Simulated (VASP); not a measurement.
# YN: transverse stress against strain

YN (rock salt, Fm-3m, 14.309 Å³/atom and stress up to 0.16 GPa in the relaxed cell, cube axes along x, y and z) under an equal strain ε along x and y, with z held. PBEsol in VASP (plane waves, PAW), 600 eV, 12×12×12 Γ-centred mesh, Gaussian smearing 0.05 eV; ions are relaxed, or left where forces stay under 0.02 eV/Å, within the symmetry of each cell. Stress is positive for a compressed cell.

Here s stands for strain and y for stress zz.

```csv
strain (%),stress zz (GPa)
-1.50,2.38
-1.00,1.52
-0.50,0.67
0.00,-0.16
0.50,-0.98
1.00,-1.78
1.50,-2.56
3.00,?
```

Problem. Using a straight line, estimate the missing y at s = 3.00 from the other rows, showing the fit.

Solution. Means: s 0, y -0.130. About the means, the sum of products is -11.535 and the sum of squares of s is 7.0000; the slope is their ratio. Least squares gives y = -0.130 - 1.6479·s. Residuals (row less fit): 0.038, 0.002, -0.024, -0.030, -0.026, -0.002, 0.042; standard error 0.033 (degrees of freedom: 5). The slope gives the elastic constant 2C12 = 165 ± 1 GPa (± standard error of the fit, which holds the terms cut off). At the withheld row, y = -0.130 - 1.6479 × 3.0 = -5.074 GPa. The calculation gives -4.82 GPa, 0.254 GPa above the prediction (3.5 % of the range of y in the table once this row is filled in). The row lies outside the fitted rows, so this is an extrapolation. From the scatter of the fitted rows alone, a prediction at this place has a standard error of 0.051 GPa, so the miss is 5.0 times that.

A polynomial of degree 2 through the 12 other runs of the series gives -4.82 there, so most of the miss is curvature that the fit leaves out. This level leaves no gap over 0.05 eV at strain -1.50, -1.00, -0.50, 3.00 %. Rows are the converged runs of the series near zero and its far end, less any whose ions stayed unrelaxed beside relaxed ones; series whose fitted rows scatter by over a few per cent of the range, as at a crossing or softening among them, aren't shown in this form. Most that stay on the fit to the last digits aren't either.
